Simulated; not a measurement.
Consider Ni$_{2}$Ge (space group P6_3/mmc, No. 194; a = 3.980 Å, c = 5.038 Å; non-magnetic; a cell from a computed database, its experimental status unchecked). Axes: x lies along a and z along c of the hexagonal cell.

All numbers come from DFT with r2SCAN, PAW potentials and a 500 eV plane-wave cutoff, spin-orbit coupling left out, earlier PAW set.

Base values:

The pressure is 0.0 GPa. The shortest interatomic distance is 2.298 Å and the band gap is zero.

One thing is altered: biaxial strain −3.62 %, plane normal [001], relaxed out of plane (Cartesian); in-plane vectors clamped, the third vector and the atoms free.

### Question
What happens to the pressure?

### Answer
The pressure (mean of the normal stresses, compression positive) goes from zero to 12.1 GPa.

### Question
What happens to the shortest interatomic distance?

### Answer
The shortest interatomic distance falls by 0.083 Å (2.298 Å → 2.215 Å).

### Question
Estimate the effect on the band gap.

### Answer
The band gap is still zero.

Stability against distortions was not tested. Starting moments died away, wholly or in part, for the base; another magnetic solution may exist. All final runs are without spin polarisation.
